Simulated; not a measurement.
```
CELL_PARAMETERS angstrom
      3.33579     0.00000     0.00000
      0.00000     3.33579     0.00000
      0.00000     0.00000     3.00433
ATOMIC_POSITIONS crystal
  Ga 0.50000 0.50000 0.50000
  Ag 0.00000 0.00000 0.00000
```

No spin polarisation.

Method: PBEsol (PAW, no SOC). Γ-centred 18×18×18 mesh, Fermi–Dirac width 0.1 eV.

### Question
Predict the pressure, space group and band gap.

### Answer
* **Pressure (mean of the normal stresses, compression positive)**: 0.7 GPa
* **Space group**: P4/mmm (No. 123)
* **Band gap**: zero

The cells carry an imposed strain or load. Stability against distortions was not tested. Under biaxial strain +3.22 %, plane normal [001], relaxed out of plane the cell ends below the base's energy or with stress of the wrong sign: the atoms slid into a distortion or the cell is elastically unstable, so the base is not a stable minimum at this level. The cell was made from GaAg in the CsCl type structure (space group Pm-3m, No. 221) by this change: biaxial strain +3.22 %, plane normal [001], relaxed out of plane.
